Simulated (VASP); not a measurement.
KF: energy against strain

KF (rock salt, Fm-3m, 18.732 Å³/atom and stress up to 0.06 GPa in the relaxed cell, cube axes along x, y and z) under an equal strain ε along x and y, with z held. PBEsol in VASP (plane waves, PAW), 600 eV, 10×10×10 Γ-centred mesh, Gaussian smearing 0.05 eV; ions are relaxed, or left where forces stay under 0.02 eV/Å, within the symmetry of each cell.

Each cell has its own plane-wave set at the fixed cutoff, so the slope of the energy at zero strain holds a basis-set (Pulay) part that the computed stress leaves out, and the lowest energy lies slightly off zero strain.

Here s stands for strain and y for E less E0.

```csv
strain (%),E less E0 (meV/atom)
-1.50,2.99
-1.00,1.43
-0.50,0.44
0.00,0.00
0.50,0.04
1.00,0.57
1.50,1.53
3.00,?
```

Q: Fit y against s with a parabola, and predict the withheld value at s = 3.00.

A: Least squares gives y = -0.008 - 0.4643·s + 1.0076·s². Residuals (row less fit): 0.034, -0.034, -0.036, 0.008, 0.028, 0.035, -0.033; standard error 0.041 (degrees of freedom: 4). Twice the quadratic coefficient over the volume, 2 × 1.0076 meV × 10⁴ × 0.1602 / 18.732 Å³, is the elastic constants 2(C11 + C12) = 172 ± 3 GPa (± standard error of the fit, which holds the terms cut off). At the withheld row, y = -0.008 - 0.4643 × 3.0 + 1.0076 × 3.0² = 7.667 meV/atom. The calculation gives 6.77 meV/atom, 0.897 meV/atom below the prediction (13.2 % of the range of y with the withheld row included). The row lies outside the fitted rows, so this is an extrapolation. From the scatter of the fitted rows alone, a prediction at this place has a standard error of 0.157 meV/atom, so the miss is 5.7 times that.

A polynomial of degree 3 through the 12 other runs of the series gives 6.72 there, so most of the miss is curvature that the fit leaves out. Rows are the converged runs of the series near zero and its far end, less any whose ions stayed unrelaxed beside relaxed ones; series whose fitted rows scatter by over a few per cent of the range, as at a crossing or softening among them, aren't shown in this form. Most that stay on the fit to the last digits aren't either.
